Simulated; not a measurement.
# The (11-21) surface of hexagonal (lonsdaleite) Ge in its 1x1 cell, outermost plane spacing 0.24 Å in the ideal cut

All values below come from PBE (plane waves to 420 eV, PAW).

Set-up: 24 atoms, 10.9 Å thick at the start; mesh 4x4x1; 0.025 eV smearing; dipole correction on; all atoms relaxed; start symmetry kept, larger cells not searched; no spin (no spin-polarised run to compare, though such a face may carry moments), no spin-orbit, no U. The slab shows no gap over 0.04 eV on its mesh.

surface energy (mean of both faces): 1.03 J/m^2
surface energy before relaxation: 1.23 J/m²
work function of the top face: 4.31 eV
energy released by relaxation: 1.27 eV
cost: around 16 core-minutes (rough)
